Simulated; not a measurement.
**How far PBE and PBEsol part for Pt, pressure −1 GPa**

Consider Pt in the fcc (Cu type) structure (space group Fm-3m, No. 225; a = 3.970 Å).

(Cell as relaxed with PBE.)

Levels (PAW, earlier PAW set): PBE (420 eV, without spin-orbit coupling); PBEsol (420 eV, without spin-orbit coupling).

Each level relaxes its own structure.

```json
[
 {"base": "volume per atom", "PBE": "15.64 Å³", "PBEsol": "15.04 Å³"},
 {"base": "lattice parameter a", "PBE": "3.970 Å", "PBEsol": "3.918 Å"},
 {"base": "band gap", "PBE": "zero", "PBEsol": "zero"}
]
```

The change: a negative pressure, −1 GPa.

```tsv
quantity	PBE	PBEsol
shortest interatomic distance	2.811 Å	?
band gap	zero	?
```

Q: What does PBEsol give?

A: 
- shortest interatomic distance, PBEsol: 2.774 Å
- band gap, PBEsol: zero

PBE's shortest interatomic distance lies 0.037 Å above PBEsol's (1.3 %); the two agree on the band gap. Neither level is exact; PBEsol is the comparison here, not a measurement.

Load acts through the strain it causes; cell and atoms are relaxed under it. Stability against distortions was not tested. All final runs are without spin polarisation.
